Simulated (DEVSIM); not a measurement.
System: Ti/ZrO2/n-GaSb capacitor, at 300 K.

```
layer (left to right)  material  thickness (nm)  Nd (cm⁻³)
---------------------  --------  --------------  ---------
1                          ZrO2            25.0          -
2                          GaSb            3300     3.3e16
```

Metal gate on the left, work function 4.33 eV. Fixed charge at the semiconductor interface 1.11e12 cm⁻² (in units of +e); no interface traps.

The device is made up for the run: typed textbook-type constants, with dimensions and the other settings drawn at random. Values at 300 K.

```csv
parameter,ZrO2,GaSb
gap (eV),5.7,0.726
affinity (eV),2.6,4.06
permittivity,25,15.7
Nc (cm⁻³),-,2.1e17
Nv (cm⁻³),-,1.8e19
```

Simulated with DEVSIM: 1D Poisson equation in equilibrium, Boltzmann statistics, complete ionisation; no quantum confinement or tunnelling. Metal contacts follow the ideal Schottky-Mott rule: no Fermi-level pinning, no interface dipoles.

### Question
Tabulate band edges, carrier densities and field at -1.15 V on the gate.

### Answer
Energies count from the Fermi level of the right contact; mesh points crowd at the junctions.

```csv
x (μm),Ec (eV),Ev (eV),n (cm⁻³),p (cm⁻³),field (V/cm)
0.000,2.880,-2.820,< 1e2,< 1e2,-280000
0.001481,2.839,-2.861,< 1e2,< 1e2,-280000
0.004857,2.744,-2.955,< 1e2,< 1e2,-280000
0.01194,2.547,-3.153,< 1e2,< 1e2,-280000
0.02112,2.291,-3.409,< 1e2,< 1e2,-280000
0.02396,2.212,-3.488,< 1e2,< 1e2,-280000
0.02521,0.716,-0.010,190000,1.2e19,-280000
0.02819,0.664,-0.062,1400000,1.7e18,-120000
0.03434,0.610,-0.116,1.2e7,2.0e17,-73000
0.04832,0.521,-0.205,3.7e8,6.5e15,-59000
0.08292,0.342,-0.384,3.8e11,6.3e12,-45000
0.2108,0.059,-0.667,2.1e16,1.1e8,-4000
0.4598,0.048,-0.678,3.3e16,7.3e7,≈ 0
1.076,0.048,-0.678,3.3e16,7.3e7,≈ 0
2.488,0.048,-0.678,3.3e16,7.3e7,≈ 0
2.967,0.048,-0.678,3.3e16,7.3e7,≈ 0
3.177,0.048,-0.678,3.3e16,7.3e7,≈ 0
3.262,0.048,-0.678,3.3e16,7.3e7,≈ 0
3.306,0.048,-0.678,3.3e16,7.3e7,≈ 0
3.318,0.048,-0.678,3.3e16,7.3e7,≈ 0
3.323,0.048,-0.678,3.3e16,7.3e7,≈ 0
3.325,0.048,-0.678,3.3e16,7.3e7,≈ 0
```
